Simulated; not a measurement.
**RbBr: energy against volume**

RbBr (rock salt, Fm-3m, 40.059 Å³/atom and stress up to 0.01 GPa in the relaxed cell, cube axes along x, y and z) under an equal strain ε along all three axes. PBEsol in a plane-wave DFT program (PAW, default set), 420 eV, 8×8×8 Γ-centred mesh, Fermi-Dirac smearing 0.05 eV; ions are relaxed, or left where forces stay under 0.02 eV/Å, within the symmetry of each cell.

Here V stands for volume and E for E less E0.

| volume (Å³/atom) | E less E0 (meV/atom) | pressure (GPa) |
|---|---|---|
| 36.5610 | ? | ? |
| 37.7034 | 6.92 | 0.99 |
| 38.2835 | 3.83 | 0.72 |
| 38.8694 | 1.69 | 0.46 |
| 39.4614 | 0.43 | 0.22 |
| 40.0592 | 0.00 | 0.01 |
| 40.6631 | 0.36 | -0.19 |
| 41.2731 | 1.45 | -0.38 |
| 41.8891 | 3.23 | -0.55 |
| 42.5112 | 5.66 | -0.70 |

The 9 complete rows are fitted with the third-order Birch-Murnaghan form, a cubic in V^(-2/3), E against V. With u = V^(-2/3) - 0.0855, the rows have u = 0.0034364, 0.0025357, 0.0016488, 0.0007750, -0.0000855, -0.0009332, -0.0017686, -0.0025915, -0.0034023. Least squares gives E = 0.009 + 123.4·u + 536760·u² + 3633591·u³. Residuals (row less fit): 0.001, -0.002, 0.002, 0.001, -0.002, 0.002, 0.000, -0.001, 0.001; standard error 0.002 (degrees of freedom: 5). Its minimum lies at u = -0.0001151, so V0 = (0.0853849)^(-3/2) = 40.08. There d²E/du² = 1071000 and d³E/du³ = 2.180e7, so B0 = (4/9) × 40.08^(-7/3) × 1071000 × 0.160218 = 13.9 GPa (the last factor turns the table's units into GPa), and B0' = 4 + (2/3) × 0.0853849 × (2.180e7)/1071000 = 5.2. B0' rests on the cubic coefficient alone and has a standard error below 0.1 from these residuals.

Question: Estimate the missing E (V = 36.5610); what did the run itself give?

Answer: u = 0.0052795, so E = 0.009 + 123.4 × 0.0052795 + 536760 × 0.0052795² + 3633591 × 0.0052795³ = 16.156 meV/atom. The calculation gives 16.17 meV/atom, 0.014 meV/atom above the prediction (0.1 % of the range of E in the table). The row lies outside the fitted rows, so this is an extrapolation. The scatter of the fitted rows lies at the last printed digit.

Other structures, which can take over under pressure, weren't tried. The same form fitted to the pressure column gives B0' = 5.1; series where the two differ by over 0.4 aren't shown. Rows are the converged runs of the series near zero and its far end, less any whose ions stayed unrelaxed beside relaxed ones; series whose fitted rows scatter by over a few per cent of the range, as at a crossing or softening among them, aren't shown in this form.
